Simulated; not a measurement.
CsAu (CsCl type, Pm-3m), quasi-harmonic approximation with the program, PBE functional, plane-wave PAW. The cell is a database entry relaxed within its symmetry; it need not be the phase found at ambient conditions. Spin-orbit coupling is not included.

```csv
T (K),α_L (10⁻⁶/K),C_P (J/mol/K),bulk modulus B_T (GPa),γ
50,53.6,45.5,9.6,1.76
100,62.7,50.2,9.1,1.80
150,68.8,52.1,8.5,1.85
200,75.6,53.8,7.9,1.90
250,84.2,55.8,___,1.95
300,96.8,___,6.5,2.02
```

Question: Complete the blanks.

Answer: 
- 250, bulk modulus B_T (GPa): 7.2
- 300, C_P (J/mol/K): 58.5

Whether this phase is the stable one at each condition was not tested.
